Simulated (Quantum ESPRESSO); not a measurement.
# A series of runs on NbC (Fm-3m, 2 atoms in the cell)

```xyz
2
Lattice="0.0000 2.2378 2.2378 2.2378 0.0000 2.2378 2.2378 2.2378 0.0000" Properties=species:S:1:pos:R:3 pbc="T T T"
Nb     0.0000     0.0000     0.0000
C      2.2378     2.2378     2.2378
```

Base run A: PBE, SSSP 1.1.2 precision (PBE) pseudopotentials (Quantum ESPRESSO), self-consistent single point.

Its settings: ecutwfc = 60 Ry; ecutrho = 480 Ry; occupations = smearing; smearing = fermi-dirac; degauss = 0.0073499 Ry; potentials = {Nb: Nb.pbe-spn-kjpaw_psl.0.3.0.UPF, C: C.pbe-n-kjpaw_psl.1.0.0.UPF}; K_POINTS = automatic 17 17 17 0 0 0; conv_thr = 1e-10 Ry.

The starting cell comes from a database of computed structures (which also holds hypothetical and non-ambient phases and stackings), without a prior relaxation at this level. Its lattice was rescaled by a random factor within 2.5 % of one. Spin polarisation is off.

ΔF is the free energy per atom less that of run A. 

```
run                       degauss, K_POINTS  ΔF (meV/atom)  pressure (GPa)  TS (meV/atom)  k-points
---  --------------------------------------  -------------  --------------  -------------  --------
A    0.0073499 Ry, automatic 17 17 17 0 0 0           0.00            2.24           11.7       165
B     0.002205 Ry, automatic 12 12 12 0 0 0            9.5            2.22            2.2        72
C    0.0073499 Ry, automatic 12 12 12 0 0 0           1.52            2.30           14.6        72
D      0.02205 Ry, automatic 12 12 12 0 0 0          -48.8            3.11          111.5        72
E     0.002205 Ry, automatic 14 14 14 0 0 0            5.4            2.15            1.4       104
F    0.0073499 Ry, automatic 14 14 14 0 0 0           0.03            2.24           11.7       104
G      0.02205 Ry, automatic 14 14 14 0 0 0          -48.8            3.11          111.4       104
H     0.002205 Ry, automatic 17 17 17 0 0 0            5.1            2.14            0.9       165
I      0.02205 Ry, automatic 17 17 17 0 0 0          -48.8            3.11          111.4       165
J     0.002205 Ry, automatic 20 20 20 0 0 0            5.1            2.14            0.9       256
K    0.0073499 Ry, automatic 20 20 20 0 0 0           0.01            2.23           11.7       256
L      0.02205 Ry, automatic 20 20 20 0 0 0          -48.8            3.11          111.4       256
```

Run C against A: The free energy rises by 1.5 meV/atom and the pressure moves little (2.24 to 2.30 GPa).

Run J against A: The free energy goes up by 5.1 meV/atom and the pressure hardly changes (2.24 to 2.14 GPa).

Run E against A: The free energy rises by 5.4 meV/atom and the pressure moves little (2.24 to 2.15 GPa).
